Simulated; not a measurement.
Starting structure for a constructed model of the (111)A surface of zinc-blende AlAs, Al-terminated, 2x2 Al adatom at T1 (bottom of the slab: 3 H on 4 bottom sites).

```
CELL_PARAMETERS angstrom
      8.10148     0.00000     0.00000
     -4.05074     7.01609     0.00000
      0.00000     0.00000    31.00000
ATOMIC_POSITIONS crystal
  As 0.00000 0.00000 0.31114
  As 0.50000 0.00000 0.31114
  As 0.00000 0.50000 0.31114
  As 0.50000 0.50000 0.31114
  Al 0.33333 0.16667 0.33782
  Al 0.83333 0.16667 0.33782
  Al 0.33333 0.66667 0.33782
  Al 0.83333 0.66667 0.33782
  As 0.33333 0.16667 0.41783
  As 0.83333 0.16667 0.41783
  As 0.33333 0.66667 0.41783
  As 0.83333 0.66667 0.41783
  Al 0.16667 0.33333 0.44451
  Al 0.66667 0.33333 0.44451
  Al 0.16667 0.83333 0.44451
  Al 0.66667 0.83333 0.44451
  As 0.16667 0.33333 0.52453
  As 0.66667 0.33333 0.52453
  As 0.16667 0.83333 0.52453
  As 0.66667 0.83333 0.52453
  Al 0.00000 0.00000 0.55120
  Al 0.50000 0.00000 0.55120
  Al 0.00000 0.50000 0.55120
  Al 0.50000 0.50000 0.55120
  As 0.00000 0.00000 0.63122
  As 0.50000 0.00000 0.63122
  As 0.00000 0.50000 0.63122
  As 0.50000 0.50000 0.63122
  Al 0.33333 0.16667 0.65789
  Al 0.83333 0.16667 0.65789
  Al 0.33333 0.66667 0.65789
  Al 0.83333 0.66667 0.65789
  H  0.00000 0.00000 0.26082
  H  0.50000 0.00000 0.26082
  H  0.00000 0.50000 0.26082
  Al 0.33333 0.16667 0.73918
```

These are PBE (plane waves to 420 eV, PAW) values and carry that method's errors.

Slab: 36 atoms, 14.8 Å thick at the start with caps and adatoms; k 3x3x1, smearing 0.025 eV, dipole-corrected; 8 atoms held, the rest relaxed; symmetry of the start imposed; no spin, no spin-orbit, no U. Held atoms (counted from 1): 9, 10, 11, 12, 13, 14, 15, 16.

**Question.** Which atoms move most when this structure relaxes, how far, and what energy is gained?

**Answer.** the energy falls by 3.08 eV; 2 Al–Al bonds formed. In PBE it lies 0.07 eV a 1x1 cell over the lowest computed structure of the same composition (2x2 Al adatom at T4). Moves over a fifth of the largest (Å, atoms counted from 1):

```csv
atom,Δx,Δy,Δz
Al36,0.00,-2.34,-0.90
Al30,0.00,0.00,-0.70
```

Path of the relaxation:

| step | E − E_final (eV) |
|---|---|
| 1 | 3.084 |
| 4 | 2.320 |
| 8 | 1.999 |
| 11 | 1.832 |
| 14 | 1.554 |
| 17 | 0.909 |
| 21 | 0.035 |
| 24 | 0.000 |
